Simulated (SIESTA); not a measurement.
Worked example: self-consistent single point of AlNi (Pm-3m, 2 atoms in the cell) in SIESTA.

Level of theory: LDA PW92, numerical atomic orbitals DZP, PseudoDojo LDA standard norm-conserving potentials (rewritten from UPF to PSML) in SIESTA.

```
AlNi
1.0
    2.82139     0.00000     0.00000
    0.00000     2.82139     0.00000
    0.00000     0.00000     2.82139
Al Ni
1 1
Direct
  0.50000   0.50000   0.50000
  0.00000   0.00000   0.00000
```

Reference input (self-consistent single point, DFT, GGA PBE, numerical atomic orbitals DZP, PseudoDojo PBE standard norm-conserving potentials (rewritten from UPF to PSML)): XC.functional = GGA; XC.authors = PBE; potentials = PseudoDojo PBE standard; PAO.BasisSize = DZP; PAO.EnergyShift = 0.01 Ry; MeshCutoff = 400 Ry; kgrid.MonkhorstPack = 9 9 9; OccupationFunction = MP; OccupationMPOrder = 0; ElectronicTemperature = 0.272 eV; MaxSCFIterations = 150; SCF.Mixer.Method = Pulay. This run's input differs from it in these lines:

```diff
@@ -1,2 +1,2 @@
-# files in the folder: Al.psml Ni.psml (PseudoDojo PBE standard)
+# files in the folder: Al.psml Ni.psml (PseudoDojo LDA standard)
 SystemName  AlNi
@@ -22,4 +22,4 @@
 
-XC.functional                GGA
-XC.authors                   PBE
+XC.functional                LDA
+XC.authors                   PW92
 PAO.BasisSize                DZP
```

Log, with long lists cut:

```
        iscf     Eharris(eV)        E_KS(eV)     FreeEng(eV)     dDmax    Ef(eV) dHmax(eV)
   scf:    1    -4573.471403    -4612.289118    -4612.364432  1.395194 -2.646092 26.143649
   scf:    2    -4611.504938    -4624.248392    -4624.276617  0.500340 -5.859283 10.780721
   scf:    3    -4627.860954    -4626.924094    -4626.951852  0.090977 -5.128945  1.031559
   scf:    4    -4626.256419    -4626.758632    -4626.790140  0.036053 -4.764970  3.070618
   scf:    5    -4626.962875    -4626.966278    -4626.995296  0.035490 -5.063749  0.314124
   scf:    6    -4626.967260    -4626.968487    -4626.997719  0.004804 -5.029797  0.092237
   scf:    7    -4626.968662    -4626.968726    -4626.997880  0.001104 -5.041610  0.035780
   scf:    8    -4626.968712    -4626.968733    -4626.997910  0.000315 -5.038415  0.002294
   scf:    9    -4626.968736    -4626.968734    -4626.997910  0.000023 -5.038640  0.000302
SCF Convergence by DM+H criterion
max |DM_out - DM_in|         :     0.0000227233
max |H_out - H_in|      (eV) :     0.0003019775
SCF cycle converged after 9 iterations

Using DM_out to compute the final energy and forces

siesta: E_KS(eV) =            -4626.9687

siesta: E_KS - E_eggbox =     -4626.9687

siesta: Atomic forces (eV/Ang):
     1    0.000000    0.000000    0.000000
     2   -0.000000    0.000000   -0.000000
   Tot   -0.000000    0.000000   -0.000000
   Max    0.000000
   Res    0.000000    sqrt( Sum f_i^2 / 3N )
   Max    0.000000    constrained

Stress tensor Voigt[x,y,z,yz,xz,xy] (kbar):        8.60        8.60        8.60       -0.00        0.00        0.00
(Free)E + p*V (eV/cell)    -4627.1184
Target enthalpy (eV/cell)    -4626.9979

siesta: Program's energy decomposition (eV):
siesta: FreeEng =     -4626.997910

   [... lines left out ...]
siesta: Cell volume =         22.458946 Ang**3
siesta:          -8.59552168         -8.59552168  kBar
   [... lines left out ...]
               3dz2    3dxz    3dx2-y2
   2 17.267   1.877  -0.267   0.167   2.006   2.006   2.006   0.325   0.325
              0.325   1.804   1.804   1.803   1.804   1.803  -0.091  -0.091

             -0.123  -0.091  -0.123

mulliken: Qtot =       21.000

Mulliken Atomic Populations:
Atom #   charge [q] valence [e]  Species
     1    -0.732609    3.732609  Al
     2     0.732609   17.267391  Ni
 Total    -0.000000
```

The run converged in 9 iterations. Against the reference run the pressure goes from 11.78 to -0.86 GPa.

The starting cell comes from a database of computed structures (which also holds hypothetical and non-ambient phases and stackings), without a prior relaxation at this level. Its lattice was rescaled by a random factor within 2.5 % of one. Spin polarisation is off. Values carry the incompleteness of an atom-centred basis.

Cost on one core of a shared machine: roughly 60 s.
